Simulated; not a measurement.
Response to strain in YTaN3

Start from YTaN$_{3}$ (space group R3c, No. 161; a hypothetical crystal, made by putting these elements on the sites of a known structure type; metallic, with a moment of about 1.7 μB per cell in PBE).

```xyz
10
Lattice="2.8162 1.6259 4.7400 -2.8162 1.6259 4.7400 0.0000 -3.2519 4.7400" Properties=species:S:1:pos:R:3 pbc="T T T"
Y      0.0000     0.0000    10.3509
Y      0.0000     0.0000     3.2408
Ta     0.0000     0.0000     7.0985
Ta     0.0000     0.0000    14.2085
N      1.1085    -1.2298     8.4905
N      0.5108     1.5749     8.4905
N     -1.6193    -0.3451     8.4905
N     -1.1969     1.2808     6.1205
N      1.7077     0.3961     6.1205
N     -0.5108    -1.6770     6.1205
```

Cartesian axes are those of the cell as printed.

Strains are applied to the cell and any free atomic positions relax; under biaxial strain the out-of-plane vector relaxes too; under stress the whole cell relaxes.

Levels (PAW): PBE (420 eV, spin-orbit coupling left out); PBEsol (420 eV, no spin-orbit coupling).

The base cell above is that of PBE; each level relaxes its own structures.

Notes on the quantities. energy relative to the base: free energy F.

```json
[
 {"case": "biaxial strain −1.38 %, plane normal [001], relaxed out of plane", "energy relative to the base, PBE": "+5.3 meV/atom", "energy relative to the base, PBEsol": "+4.9 meV/atom"},
 {"case": "isotropic strain −0.26 %", "energy relative to the base, PBE": "+0.5 meV/atom", "energy relative to the base, PBEsol": "+0.5 meV/atom"},
 {"case": "uniaxial stress, 5 GPa tension along z", "energy relative to the base, PBE": "+7.3 meV/atom", "energy relative to the base, PBEsol": "(withheld)"},
 {"case": "strain tensor (xx, yy, zz, yz, xz, xy) = (+1.57, −0.94, +1.79, −0.08, −0.06, −1.35) %", "energy relative to the base, PBE": "+7.5 meV/atom", "energy relative to the base, PBEsol": "(withheld)"}
]
```

Task: What belongs in the blanks?

Result: 
- uniaxial stress, 5 GPa tension along z, energy relative to the base, PBEsol: +7.4 meV/atom
- strain tensor (xx, yy, zz, yz, xz, xy) = (+1.57, −0.94, +1.79, −0.08, −0.06, −1.35) %, energy relative to the base, PBEsol: +7.4 meV/atom

The two levels differ by at most about 0.4 meV/atom. Near ties aside, they put the cases in the same order.

Other magnetic orders, which the real material may have, were not ruled out. Without a gap, meshes like the base's 10×10×10 leave anisotropic stresses uncertain by several tenths of a GPa, and small strain energies with them. Stability under load was not tested beyond the relaxation. Spin-polarised in the final run: PBE uniaxial stress, 5 GPa tension along z, PBE base, PBE biaxial strain −1.38 %, plane normal [001], relaxed out of plane, PBE strain tensor (xx, yy, zz, yz, xz, xy) = (+1.57, −0.94, +1.79, −0.08, −0.06, −1.35) % and PBE isotropic strain −0.26 %; the PBEsol runs are not, so the differences between the two levels mix the change of functional with the loss of the moment.
